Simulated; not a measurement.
For rock-salt CdTe (model structure) (like a known high-pressure phase), LDA (PAW) gives:

```
Quantity                        Value
---------------------  --------------
lattice parameter a           5.930 Å
enthalpy of formation  -0.254 eV/atom
```

Question: What does rVV10 (PAW) give for the same quantities?

Answer: 
- lattice constant a: 6.160 Å (rises by 3.9 %)
- formation enthalpy: -0.275 eV/atom (moves by -0.021 eV/atom)

Changes are worked out from the printed values.

Unless a cell is named, each level is at its own relaxed cell (LDA 26.07, rVV10 29.22 Å³/atom).

Levels without +SOC leave out spin–orbit coupling, which shifts energies and cells of such heavy elements.

The program's density-functional and Hartree–Fock values are scalar-relativistic unless marked +SOC, with PAW data made under PBE.

A model structure was made by putting elements into a prototype or built by hand; it is no filed structure, need not be a known phase, and can be a saddle point held by its symmetry.
